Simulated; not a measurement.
Starting geometry of a relaxation of a model of amorphous Si30N45P3, as a machine-learned potential (CHGNet) left it. It is a model cell: composition and starting density were chosen by hand, and all elements were melted together.

```
N15PSi10
1.0
    9.64816     0.00000     0.00000
    0.00000     9.64816     0.00000
    0.00000     0.00000     9.64816
Si N P
30 45 3
Cartesian
  0.40376   5.29090   7.89259
  7.52300   4.26301   7.04148
  9.47734   0.59818   8.48139
  3.61396   0.66593   3.07726
  2.19810   0.46986   6.44616
  8.87224   3.44362   0.01236
  6.95920   4.96919   4.13342
  1.04123   8.14424   8.41713
  4.14128   8.08582   8.39491
  1.33611   1.77881   4.06913
  5.57855   5.97082   2.43418
  3.37485   7.84699   1.51605
  7.31278   6.06552   9.20622
  1.21720   8.56998   3.50884
  9.03997   3.61120   2.65719
  6.39006   8.45003   3.77719
  3.76034   7.41735   4.29328
  4.12942   2.53754   0.74472
  4.88333   5.67024   7.09961
  6.35998   3.90758   1.32985
  2.07429   3.02663   1.46550
  6.32821   2.05132   8.50996
  1.77842   2.67425   8.41429
  6.98677   8.85588   8.48042
  2.13905   6.34907   5.83203
  2.98897   5.33706   9.48607
  3.01374   3.42149   5.84936
  5.24139   9.55178   6.28902
  0.12174   4.29004   5.01415
  8.50935   8.49895   1.32675
  6.34263   5.59221   0.89875
  2.65506   1.98350   0.09374
  4.63920   9.03721   4.24806
  4.09666   6.24186   8.49618
  8.67283   4.93308   3.76713
  9.36452   8.35557   2.76824
  4.38100   4.01781   6.79974
  2.56589   9.04538   2.44501
  7.86700   3.13610   1.47878
  6.85670   9.27579   5.23522
  1.08375   6.76426   7.25657
  4.77063   1.22829   1.86142
  2.01732   7.36082   4.46533
  0.17632   2.20148   8.84235
  6.48912   6.69762   3.78789
  3.93768   6.49870   5.78867
  5.85194   4.32759   2.96177
  2.50599   7.96384   9.23659
  4.14529   2.50115   4.84552
  6.53131   0.58482   9.48348
  6.60836   5.63969   7.60052
  9.63751   2.74050   4.13117
  8.08673   0.11127   7.47456
  3.60272   9.26670   6.95671
  6.83585   9.09102   2.16594
  4.08321   6.76579   2.66908
  8.87275   5.22290   9.17382
  2.44620   2.03206   2.84839
  5.67942   1.63365   6.89564
  1.83964   4.64691   5.32311
  2.31734   6.90608   0.53161
  4.62653   8.56858   0.52324
  7.64258   3.06481   8.25063
  5.51766   3.04911   0.02681
  2.16302   2.20977   6.77411
  3.37909   4.17039   1.16778
  5.68585   8.36261   7.54047
  1.53455   0.29435   4.78475
  9.14286   4.59508   6.56211
  1.03270   9.55810   7.50271
  7.59551   7.71398   9.59963
  1.81834   4.43028   8.48373
  6.68891   3.82793   5.52653
  0.54873   3.68094   1.43088
  0.02831   9.00445   0.03000
  5.68147   0.03112   1.12648
  5.29878   2.92827   5.89443
  8.35977   9.36603   5.87451
```

Computed with PBE, scalar-relativistic without spin-orbit coupling (plane waves to 420 eV, PAW). Sampling: the zone centre alone; Fermi-Dirac width 0.02 eV; no spin polarisation. The cell may change its shape at fixed volume.

Bonds are counted up to Si-Si 2.60 Å, Si-N 2.26 Å, Si-P 2.55 Å, N-N 1.70 Å, N-P 2.14 Å, P-P 2.50 Å. Two cations that share two anions don't count as bonded, nor two that share one unless they lie closer than Si-Si 2.38 Å, Si-P 2.33 Å, P-P 2.29 Å.

Question: What does the relaxation do?

Answer: The energy falls by 40 meV/atom in 21 steps, and the largest force component goes from 2.51 to 0.027 eV/Å. The run converged. Stress components of up to 2.7 GPa stay. Mean coordination at one set of cut-offs (metal atoms count anions alone where O, N, F or Cl are present): Si 4.10 to 4.07, N 3.00 to 2.98, P 3.33 to 3.33. A later run seeded with moments lost them.

Question: How do the atoms move (Å, apart from the cell's own change and a common shift)?

Answer: 
```csv
atom,dx,dy,dz
Si30,0.60,-0.24,-0.24
N55,-0.34,0.17,0.35
N33,0.09,-0.24,0.39
Si4,-0.06,0.44,0.06
Si10,-0.23,-0.14,-0.19
P78,-0.09,0.29,0.08
N75,0.27,-0.07,-0.15
N36,0.30,0.02,-0.08
N38,0.24,0.11,0.11
Si14,0.28,-0.01,-0.04
N49,-0.10,-0.22,-0.15
N58,-0.24,0.15,0.00
N42,-0.13,0.22,0.01
Si8,0.19,0.03,-0.16
P76,-0.06,0.13,0.19
Si16,-0.15,-0.02,0.17
N52,-0.14,-0.15,-0.09
N40,0.02,-0.07,0.21
Si21,-0.11,0.19,-0.03
N37,0.01,-0.07,-0.20
Si28,-0.08,-0.18,0.07
N64,-0.16,0.07,-0.11
N56,0.18,0.08,0.01
N69,-0.05,-0.18,0.04
N50,-0.07,0.09,0.15
N53,0.01,-0.01,0.18
Si24,-0.02,0.07,0.16
Si29,-0.07,-0.15,0.03
N73,-0.06,-0.15,-0.06
N70,-0.01,0.02,-0.17
N43,0.12,-0.09,-0.08
Si18,-0.09,0.13,-0.05
Si12,0.12,0.10,0.04
N46,-0.05,-0.15,0.04
N71,0.11,0.05,0.09
P77,-0.03,-0.13,-0.08
N60,-0.11,-0.10,-0.01
N44,-0.01,0.07,-0.13
N48,0.10,0.07,-0.08
N67,-0.01,-0.05,0.13
Si17,0.07,-0.10,0.07
N45,0.06,-0.05,0.12
N39,-0.03,0.03,-0.13
Si27,-0.06,-0.06,-0.11
N63,-0.13,-0.02,0.04
N59,-0.10,-0.09,-0.03
N32,-0.10,0.09,-0.03
N41,-0.04,-0.04,-0.12
N35,-0.07,-0.09,0.07
Si3,0.12,-0.01,-0.05
N68,0.10,0.01,-0.07
N74,-0.09,0.07,0.00
N66,-0.04,0.09,0.05
N61,0.10,0.04,0.00
Si20,0.02,0.02,-0.10
N47,0.02,-0.02,-0.10
N34,0.05,-0.07,0.05
Si22,-0.09,-0.01,0.04
Si23,-0.06,0.05,-0.06
Si11,0.08,0.06,-0.02
Si25,0.01,-0.09,-0.04
N54,-0.01,0.00,0.09
N62,0.07,0.04,0.05
N72,-0.07,0.06,0.02
N31,0.07,0.04,-0.03
Si6,-0.04,0.03,-0.07
N57,-0.02,0.06,-0.04
Si15,-0.06,-0.02,-0.04
Si9,0.00,0.02,0.08
Si2,-0.02,-0.07,-0.01
Si5,0.07,-0.02,0.00
N65,0.04,0.00,-0.05
N51,-0.01,-0.03,-0.06
Si26,0.02,0.06,0.02
Si19,0.00,-0.05,0.03
Si7,0.01,-0.05,0.01
Si13,0.01,0.03,-0.01
Si1,-0.02,0.01,-0.01
```
